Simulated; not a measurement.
Starting structure for the (11-20) surface of corundum in its 1x1 cell (cut with top plane 3 O, bottom plane 3 O), outermost plane spacing 0.20 Å in the ideal cut.

```xyz
50
Lattice="5.1816 0.0000 0.0000 0.7189 7.0325 0.0000 0.0000 0.0000 27.5000" Properties=species:S:1:pos:R:3 pbc="T T T"
O      3.1299     5.2744     8.0093
O      4.6781     2.8348     8.2050
O      0.8629     0.6815     8.2050
Al     4.5889     4.5561     8.9412
Al     4.2295     1.0399     8.9412
Al     1.6710     5.9926     8.9412
Al     1.3116     2.4764     8.9412
O      5.0375     6.3510     9.6775
O      1.2224     4.1977     9.6775
O      2.7705     1.7581     9.8732
O      0.1797     1.7581    10.4137
O      2.4467     6.3510    10.6094
O      3.8132     4.1977    10.6094
Al     1.6387     1.0399    11.3456
Al     1.9981     4.5561    11.3456
Al     3.9024     2.4764    11.3456
Al     4.2618     5.9926    11.3456
O      2.0873     2.8348    12.0818
O      3.4537     0.6815    12.0818
O      0.5391     5.2744    12.2776
O      3.1299     5.2744    12.8180
O      4.6781     2.8348    13.0138
O      0.8629     0.6815    13.0138
Al     4.5889     4.5561    13.7500
Al     4.2295     1.0399    13.7500
Al     1.6710     5.9926    13.7500
Al     1.3116     2.4764    13.7500
O      5.0375     6.3510    14.4862
O      1.2224     4.1977    14.4862
O      2.7705     1.7581    14.6820
O      0.1797     1.7581    15.2224
O      2.4467     6.3510    15.4182
O      3.8132     4.1977    15.4182
Al     1.6387     1.0399    16.1544
Al     1.9981     4.5561    16.1544
Al     3.9024     2.4764    16.1544
Al     4.2618     5.9926    16.1544
O      2.0873     2.8348    16.8906
O      3.4537     0.6815    16.8906
O      0.5391     5.2744    17.0863
O      3.1299     5.2744    17.6268
O      4.6781     2.8348    17.8225
O      0.8629     0.6815    17.8225
Al     4.5889     4.5561    18.5588
Al     4.2295     1.0399    18.5588
Al     1.6710     5.9926    18.5588
Al     1.3116     2.4764    18.5588
O      5.0375     6.3510    19.2950
O      1.2224     4.1977    19.2950
O      2.7705     1.7581    19.4907
```

Computed with PBE (plane waves to 420 eV, PAW).

Model: 50-atom slab, Al20O30, 11.5 Å thick at the start, 5x4x1 mesh, Fermi-Dirac 0.025 eV, dipole correction, all atoms relaxed; symmetry of the start imposed; no spin, no spin-orbit, no U.

Problem. Which atoms move most when this structure relaxes, how far, and what energy is gained?

Solution. the energy falls by 3.26 eV. Moves over a fifth of the largest (Å, atoms counted from 1):

```csv
atom,Δx,Δy,Δz
Al4,-0.20,-0.07,-0.04
Al6,0.20,0.07,-0.04
Al45,-0.20,-0.07,0.04
Al47,0.20,0.07,0.04
Al5,0.11,0.05,0.06
Al7,-0.11,-0.05,0.06
Al44,0.11,0.05,-0.06
Al46,-0.11,-0.05,-0.06
O8,0.00,-0.02,-0.11
O9,0.00,0.02,-0.11
O42,0.00,-0.02,0.11
O43,0.00,0.02,0.11
O11,0.00,0.00,0.10
O40,0.00,0.00,-0.10
O2,0.05,-0.02,0.06
O3,-0.05,0.02,0.06
O10,0.00,0.00,-0.08
O41,0.00,0.00,0.08
O48,0.05,-0.02,-0.06
O49,-0.05,0.02,-0.06
Al15,-0.02,0.00,-0.05
Al17,0.02,0.00,-0.05
Al34,-0.02,0.00,0.05
Al36,0.02,0.00,0.05
```

Path of the relaxation:

```csv
step,E − E_final (eV),largest force component (eV/Å)
1,3.259,4.048
2,0.890,1.901
3,0.624,1.390
4,0.066,0.685
5,0.002,0.091
6,0.000,0.021
7,0.000,0.005
```
